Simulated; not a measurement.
## A computed series for Ba: response to strain

Consider Ba in the bcc (W type) structure (space group Im-3m, No. 229; a = 5.024 Å; relaxed with 0.1 eV smearing). Axes: x, y, z lie along the cube axes.

Strains are applied to the cell and any free atomic positions relax.

Level of theory: PBE/PAW, no spin-orbit coupling.

Candidates:
(a) tensor shear ε_xy = +0.29 %
(b) tensor shear ε_xy = +2.00 %
(c) tensor shear ε_xy = +1.43 %

Notes on the quantities. energy relative to the base: free energy F.

Question: Order them by energy relative to the base, highest first.

Answer: (b) tensor shear ε_xy = +2.00 % (+3.2 meV/atom), (c) tensor shear ε_xy = +1.43 % (+1.6 meV/atom), (a) tensor shear ε_xy = +0.29 % (+0.1 meV/atom)

No phonon test of stability was made.
